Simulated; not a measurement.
# Rh-slab (2×2) on NbN(111), Nb-ended-slab (√3×√3), started at antiparallel, shifted by (2/3,1/3) (layers strained to one cell); the local minimum reached from a spacing of 2.6 Å, and another start can end elsewhere

These are PBE+D3(BJ) (plane waves to 420 eV, PAW) values and carry that method's errors. No spin–orbit coupling; the runs are not spin-polarised. Its k-point mesh 7×7×1, Fermi–Dirac width 0.05 eV. A dipole correction is on.

- gap between facing atomic planes = 2.16 Å
- step of the vacuum level across the stack (top less bottom) = +0.36 eV
- in-plane strain of Rh-slab against the same thin slab relaxed alone = -1.1 %
- interaction energy of the frozen layers = -448.6 meV/Å²
- interaction energy without the D3 term at this geometry = -339.2 meV/Å²
- work functions of the lower and upper faces = 4.79 and 5.15 eV

```
CELL_PARAMETERS angstrom
      5.25692     0.00000     0.00000
     -2.62846     4.55263     0.00000
      0.00000     0.00000    34.80600
ATOMIC_POSITIONS crystal
  Nb 0.32668 0.33243 0.26124
  Nb 0.66757 0.99425 0.26124
  Nb 0.00575 0.67332 0.26124
  N  0.34820 0.01532 0.29594
  N  0.66712 0.65180 0.29594
  N  0.98468 0.33288 0.29594
  Nb 0.00000 0.00000 0.33220
  Nb 0.33333 0.66667 0.33132
  Nb 0.66667 0.33333 0.33934
  N  0.31269 0.33675 0.37051
  N  0.66325 0.97594 0.37051
  N  0.02406 0.68731 0.37051
  Nb 0.35111 0.02001 0.40793
  Nb 0.66890 0.64889 0.40793
  Nb 0.97999 0.33110 0.40793
  N  0.00000 0.00000 0.44611
  N  0.33333 0.66667 0.44323
  N  0.66667 0.33333 0.44961
  Nb 0.33152 0.34080 0.48299
  Nb 0.65920 0.99071 0.48299
  Nb 0.00929 0.66848 0.48299
  Rh 0.33422 0.15464 0.54756
  Rh 0.33333 0.66667 0.54498
  Rh 0.84536 0.17957 0.54756
  Rh 0.82043 0.66578 0.54756
  Rh 0.16237 0.82866 0.61226
  Rh 0.17134 0.33371 0.61226
  Rh 0.66629 0.83763 0.61226
  Rh 0.66667 0.33333 0.61196
  Rh 0.00000 0.00000 0.67515
  Rh 0.00000 0.50000 0.67538
  Rh 0.50000 0.00000 0.67538
  Rh 0.50000 0.50000 0.67538
  Rh 0.33333 0.16667 0.73816
  Rh 0.33333 0.66667 0.73841
  Rh 0.83333 0.16667 0.73816
  Rh 0.83333 0.66667 0.73816
```
